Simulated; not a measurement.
Consider Si vacancy in TiSi2 (Cmcm), neutral cell. Method: PBE, PAW (plane waves to 420 eV).

Settings: 72 host sites, the relaxed PBE lattice, a 2×1×2 k-point mesh shifted by half a step along a and c, smearing 0.10 eV, spin-restricted, no image-charge correction. Static, classical nuclei. Forms of the defect that were not tried may lie lower. The start lies 0.21 eV above the lowest site run (PBE).

Barriers: single points on a 3×2×4 k-point mesh shifted by half a step at the bands' geometries.

The step: one Si atom jumps into the vacancy from a nearby Si site. Atoms about the jump, Cartesian Å from the middle of the jump, before and after:

```tsv
atom	x0	y0	z0	x1	y1	z1
Si1	0.81	-0.02	0.81	-0.81	0.02	-0.81
Ti2	-0.89	2.01	0.95	-0.95	2.04	0.90
Ti3	0.95	-2.04	-0.90	0.89	-2.01	-0.95
Si4	2.65	0.00	-0.90	2.58	0.02	-0.81
Si5	-2.58	-0.02	0.81	-2.65	0.00	0.90
Si6	0.84	2.47	-0.90	0.89	2.48	-0.87
Si7	-0.89	-2.48	0.87	-0.84	-2.47	0.90
Si8	0.81	-0.02	-2.60	0.89	0.00	-2.68
Si9	-0.89	0.00	2.68	-0.81	0.02	2.60
```

Q: Predict the transition state.

A: 
```json
[
 {"atom": "Si1", "x": "0.01", "y": "0.01", "z": "-0.01"},
 {"atom": "Ti2", "x": "-0.93", "y": "2.08", "z": "0.94"},
 {"atom": "Ti3", "x": "0.94", "y": "-2.07", "z": "-0.95"},
 {"atom": "Si4", "x": "2.63", "y": "0.00", "z": "-0.83"},
 {"atom": "Si5", "x": "-2.62", "y": "0.01", "z": "0.82"},
 {"atom": "Si6", "x": "0.85", "y": "2.50", "z": "-0.88"},
 {"atom": "Si7", "x": "-0.85", "y": "-2.48", "z": "0.87"},
 {"atom": "Si8", "x": "0.83", "y": "-0.02", "z": "-2.66"},
 {"atom": "Si9", "x": "-0.82", "y": "0.03", "z": "2.65"}
]
```
It lies 0.53 eV above the start and 0.53 eV above the end. The saddle point's order was not checked, and it lies on a symmetry element of the cell, where a band can be held.
